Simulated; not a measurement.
## TlBiS2, pressure series

The parent structure is TlBiS2 (space group R-3m, No. 166; a = 4.157 Å, c = 22.334 Å (hexagonal axes)).

Cell and atoms are relaxed at each pressure.

The values are results of PBE (PAW; 420 eV plane waves; scalar-relativistic without spin-orbit coupling), not measurements.

For the base:

- Band gap: 0.50 eV

Task: The aim is a band gap between 0.11 eV and 0.17 eV. Which of these changes reaches it?
A. pressure 22.5 GPa
B. pressure 4.5 GPa
C. pressure −1 GPa
D. pressure 2.1 GPa

Result: B, pressure 4.5 GPa. It gives 0.14 eV; pressure 2.1 GPa gives 0.33 eV; pressure −1 GPa gives 0.59 eV; pressure 22.5 GPa gives zero. Changes not listed may reach it too

The mesh was chosen for an insulator and is coarse for the gapless case. With Bi and Tl present, leaving out spin-orbit coupling can change the band edges. Load acts through the strain it causes; cell and atoms are relaxed under it. Whether these cells are dynamically stable was not tested. No other phases were tried under pressure. All final runs are without spin polarisation. The zero or small gap of TlBiS2 under pressure 4.5 GPa and TlBiS2 under pressure 22.5 GPa can change with the level of theory.
